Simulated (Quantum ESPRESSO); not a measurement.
# Short convergence ladders for HfAu (P4mm, 4 atoms in the cell)

```yaml
crystal:
  lattice:
    - [3.46644, 0.00000, 0.00000]
    - [0.00000, 3.46644, 0.00000]
    - [0.00000, 0.00000, 6.28892]
  atoms:
    - { symbol: Hf, position: [0.00000, 0.50000, 0.85953] }
    - { symbol: Hf, position: [0.50000, 0.00000, 0.14842] }
    - { symbol: Au, position: [0.00000, 0.50000, 0.37143] }
    - { symbol: Au, position: [0.50000, 0.00000, 0.62857] }
```

Base method: LDA (PZ), GBRV 1.5 ultrasoft (LDA) pseudopotentials (plane waves; Quantum ESPRESSO 7.5).

Base settings: ecutwfc = 40 Ry; ecutrho = 320 Ry; occupations = smearing; smearing = fermi-dirac; degauss = 0.0073499 Ry; potentials = {Hf: hf_lda_v1.uspp.F.UPF, Au: au_lda_v1.uspp.F.UPF}; K_POINTS = automatic 5 5 3 0 0 0; conv_thr = 1e-10 Ry.

The count of work is k-points × plane waves × bands × iterations; it is no time. Core times come from one kind of shared machine, to one figure; runs under 30 s give none.

**Shifted k-point meshes**

Only quantities that move along the ladder and can be compared are tabulated.

| K_POINTS | free energy less the last step's (meV/atom) | pressure (GPa) | largest difference of a force vector from the last step's (eV/Å) | count of work / last | core time / last (rough) |
|---|---|---|---|---|---|
| automatic 2 2 1 1 1 1 | -76.01 | -8.28 | 1.136 | 0.0094 | 0.2 |
| automatic 3 3 2 1 1 1 | -13.54 | -5.84 | 0.293 | 0.025 | 0.2 |
| automatic 4 4 3 1 1 1 | 12.26 | -5.51 | 0.054 | 0.053 | 0.2 |
| automatic 14 14 8 1 1 1 | 0.00 | -5.69 | 0.000 | 1.0 | 1 |

Coarsest K_POINTS that holds the forces within 0.02 eV/Å: not settled: the last two steps still differ by 0.054 eV/Å, over half the tolerance, so the ladder does not show it.

Coarsest K_POINTS that holds the pressure within 0.5 GPa of the last step, with all finer ones: automatic 3 3 2 1 1 1, at 0.025 of the last step's count of work and about 0.2 of the last step's time; the step before is off by 2.6 GPa.

Coarsest K_POINTS that holds the free energy within 5 meV/atom: not settled: the last two steps still differ by 12 meV/atom, over half the tolerance, so the ladder does not show it.

**The k-point mesh at a smearing width of 0.05 eV**

In this ladder: degauss = 0.0036749 Ry.

The second cell is the first with its lattice scaled by 0.98.

Only quantities that move along the ladder and can be compared are tabulated.

```tsv
K_POINTS	free energy less the last step's (meV/atom)	energy of the compressed cell less the first (meV/atom)	pressure (GPa)	largest difference of a force vector from the last step's (eV/Å)	count of work / last	core time / last (rough)
automatic 4 4 2 0 0 0	-8.18	-6.12	-6.14	0.120	0.24	0.7
automatic 5 5 3 0 0 0	3.83	-3.81	-5.94	0.029	0.25	0.5
automatic 7 7 4 0 0 0	-0.16	-2.93	-5.83	0.032	0.67	0.9
automatic 9 9 5 0 0 0	0.00	-2.42	-5.75	0.000	1.0	1
```

Coarsest K_POINTS that holds the forces within 0.02 eV/Å: not settled: the last two steps still differ by 0.032 eV/Å, over half the tolerance, so the ladder does not show it.

State of the pressure at the end of the ladder: still drifting one way, by 0.18 GPa over the last two steps, so the last step is no safe reference.

Coarsest K_POINTS that holds the free energy within 0.5 meV/atom of the last step, with all finer ones: automatic 7 7 4 0 0 0; the step before is off by 3.8 meV/atom.

**The SCF threshold**

The mesh stays at the base's, so the ladder's end is converged at best in this setting alone.

Only quantities that move along the ladder and can be compared are tabulated.

| conv_thr | free energy less the last step's (meV/atom) | largest difference of a force vector from the last step's (eV/Å) | count of work / last | core time / last (rough) |
|---|---|---|---|---|
| 0.0073 Ry | 1.16 | 0.508 | 0.42 | 0.4 |
| 7.3e-05 Ry | 0.13 | 0.127 | 0.53 | 0.4 |
| 1e-10 Ry | 0.00 | 0.000 | 0.89 | 0.8 |
| 7.3e-14 Ry | 0.00 | 0.000 | 1.0 | 1 |

Coarsest conv_thr that holds the forces within 0.005 eV/Å of the last step, with all finer ones: 1e-10 Ry; the step before is off by 0.13 eV/Å.

Coarsest conv_thr that holds the free energy within 0.5 meV/atom of the last step, with all finer ones: 7.3e-05 Ry, at about 0.4 of the last step's time; the step before is off by 1.2 meV/atom.

On the base run: the starting cell comes from a database of computed structures (which also holds hypothetical and non-ambient phases and stackings), without a prior relaxation at this level. Its lattice was rescaled by up to half a per cent. One atom was moved a little off its site on purpose. In the base run, with a pressure of about -6 GPa the cell is away from its equilibrium volume at this level. Without a gap this mesh is coarse (it stands for a supercell whose shortest vector is 17 Å).
